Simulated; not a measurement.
Consider the following.

```
CdS
1.0
    4.16197     0.00000     0.00000
    0.00000     4.16197     0.00000
    2.08098     2.08098     2.94295
Cd S
1 1
Cartesian
  0.00000   0.00000   0.00000
  4.16197   2.08098   1.47148
```

Space group of this cell: F-43m, zinc blende. The cell is taken as given.

Level of theory: r2SCAN (plane waves, PAW).

The current runs along the normal of the first two printed vectors; no spin-orbit coupling. Scaled by the factor s: all lengths (ions clamped). Meshes 10×10×10 and 8×8 across the current in all rows.

```
s     mean pressure (GPa)  slowest mid-gap decay constant κ (1/Å)
----  -------------------  --------------------------------------
0.98                  3.9                                   0.134
1.00                 -0.2                                   0.125
1.02                 -3.3                                       ?
```

Problem. Take the slope of the slowest mid-gap decay constant κ against ln s from the two given rows, extrapolate to s = 1.02, and say what the run there gives.

Solution. Slope = (0.134 − 0.125) / ln 0.98 = -0.445 1/Å, of which only the first figure is sure, since the rows are rounded. The line gives 0.125 + (-0.445) × ln 1.02 = 0.116 1/Å. The run gives 0.117 1/Å, which agrees with the line within the rounding of the rows.
